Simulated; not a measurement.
Input for Hf-slab alone, frozen as in the stack:

Input:
```yaml
crystal:
  lattice:
    - [3.28228097, 0.0, 0.0]
    - [-1.641140485, 2.842538702, 0.0]
    - [0.0, 0.0, 31.74]
  atoms:
    - { symbol: Hf, position: [0.333333333, 0.666666667, 0.470382042] }
    - { symbol: Hf, position: [0.0, 0.0, 0.544996232] }
    - { symbol: Hf, position: [0.333333333, 0.666666667, 0.625734901] }
    - { symbol: Hf, position: [0.0, 0.0, 0.698611666] }
  symmetry: { detect: true }
basis:
  ecutwfc: 500
  ecutrho_ratio: 4
  xc_grid: 4
kpoints:
  mp_grid: { grid: [15, 15, 1] }
hamiltonian:
  xc: r2scan
  dispersion: none
  pseudopotentials: { kind: paw }
scf:
  n_extra_bands: 21
  occupations: { method: fermi_dirac, width: 0.05 }
  convergence: { dr2_threshold: 0.000000001 }
output:
  eigenvalues: true
efield:
  axis: 3
  dipole_correction: true
```

All values below come from r2SCAN (plane waves to 500 eV, PAW). Spin–orbit coupling is left out. Its k-point mesh 15×15×1, Fermi–Dirac width 0.05 eV. A dipole correction is on.

**Question.** Write the closing report of this run, without the band table and long remarks, to eight decimals at most.

**Answer.** 
```
SCF converged after 18 iterations
an eigenvalue changed by more than its tolerance at an iteration that met the thresholds in force, so the SCF went on 2 times, its first undamped step at …
Free energy (F): -62929.967020 eV
Harris-Foulkes:  -62929.967020 eV  (|F-HF|=7.64e-10)
Internal energy: -62929.923672 eV  (E = F + TS)
E sigma→0 (E₀):  -62929.945346 eV
Entropy (-TS):   -0.043348 eV (-10.837 meV/atom)
Fermi energy:    3.028445 eV
Dipole field:    D = 0.001202 V/Å  (p = 0.001967 e·Å, saw-weighted, corrected)
Work function:   Φ+ = 4.3841 eV   Φ− = 4.4222 eV
Levels:          The Fermi level and band energies are counted from a zero that moves with the ramp; work functions are not
--- Per-component energies (eV) ---
  E_band       = -1675.253995
  E_kinetic    = 1691.060931
  E_local      = -293297.967893  (includes V_loc(G=0)·N_el)
  E_nonlocal   = -4995.876655
  E_hartree    = 145175.897973
  E_xc         = -1129.352940
  E_vxc        = -1167.878221  (∫ρ·V_xc dr)
  E_paw        = -27807.131962  (= ΣΔE_a)
  E_vpaw       = 5685.528322  (= ΣTr[D̂ρ^β])
  E_aug_tail   = -0.000004  (compensation charges beyond the density's cutoff)
  E_vtau       = 58.084165  (kinetic-family band-sum trace: ∫τ·v_τ [+ j·A + Jᵃ·Aᵃ] dr)
  E_efield     = 0.000001  (sawtooth field / dipole correction)
  E_vefield    = -0.001721  (∫n·V_field dr)
  E_ewald      = 117432.160789
  E_core_change = 1.286087  (= ΣΔE_core)
  E_smearing   = -0.043348  (= −TS)
  E_closure    = 0.000000  (closes the sum)
  Σ components = -62929.967020   (vs F -62929.967020, Δ=0.00e0)
```

Cost: roughly 110 core-seconds.
